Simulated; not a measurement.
The starting structures come from a database of crystals and need not be the phases stable at ambient conditions.

# Evanescent states of TlBiTe2 (R-3m, not sure to be the ambient phase, 4 atoms a cell, 34.3 Å³ an atom) along the normal of (001)

Level of theory: PBEsol (plane waves, PAW).

The gap is the functional's own. No spin-orbit coupling. Mid-gap values are interpolated on the energy grid.

Energies count from the valence-band top; κ is the least over a 12×12 mesh across the current.

```
E (eV)  κ (1/Å)  where
------  -------  -----
0.03      0.026      Γ
0.07      0.039      Γ
0.12      0.043      Γ
0.17      0.041      Γ
0.23      0.031      Γ
```

Question: How thick must the barrier be to attenuate the transmission by 10^6 when the electrodes' Fermi level lies at 0.17 eV, and what attenuation does that film give at 0.12 eV?

Answer: d = 6 ln 10 / (2 × 0.041) = 168.5 Å. At 0.12 eV it gives 6 × 0.043/0.041 = 6.3 decades.
